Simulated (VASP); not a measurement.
## ZrN: transverse stress against strain

ZrN (rock salt, Fm-3m, 11.608 Å³/atom and stress up to 0.01 GPa in the relaxed cell, cube axes along x, y and z) under a strain ε along a cube axis (axis z), the other axes held. LDA in VASP (plane waves, PAW), 600 eV, 16×16×16 Γ-centred mesh, Methfessel-Paxton smearing 0.10 eV; ions are relaxed, or left where forces stay under 0.02 eV/Å, within the symmetry of each cell. Stress is positive for a compressed cell.

Here s stands for strain and y for stress xx.

```csv
strain (%),stress xx (GPa)
-1.50,1.89
-1.00,1.25
-0.50,0.62
0.00,0.01
0.50,-0.58
1.00,-1.15
1.50,-1.69
3.00,?
```

Problem. Using a straight line, estimate the missing y at s = 3.00 from the other rows, showing the fit.

Solution. Means: s 0, y 0.050. About the means, the sum of products is -8.3700 and the sum of squares of s is 7.0000; the slope is their ratio. Least squares gives y = 0.050 - 1.1957·s. Residuals (row less fit): 0.046, 0.004, -0.028, -0.040, -0.032, -0.004, 0.054; standard error 0.041 (degrees of freedom: 5). The slope gives the elastic constant C12 = about 120 GPa. At the withheld row, y = 0.050 - 1.1957 × 3.0 = -3.537 GPa. The calculation gives -3.19 GPa, 0.347 GPa above the prediction (6.8 % of the range of y in the table). The row lies outside the fitted rows, so this is an extrapolation. From the scatter of the fitted rows alone, a prediction at this place has a standard error of 0.064 GPa, so the miss is 5.4 times that.

A polynomial of degree 2 through the 12 other runs of the series gives -3.23 there, so most of the miss is curvature that the fit leaves out. In a metal these values are sensitive to mesh and smearing; energies are taken to zero smearing, stresses follow the free energy. The runs aren't spin-polarised. For ZrN: the electron count is odd and the run is not spin-polarised, which forces a metal. Rows are the converged runs of the series near zero and its far end, less any whose ions stayed unrelaxed beside relaxed ones; series whose fitted rows scatter by over a few per cent of the range, as at a crossing or softening among them, aren't shown in this form. Most that stay on the fit to the last digits aren't either.
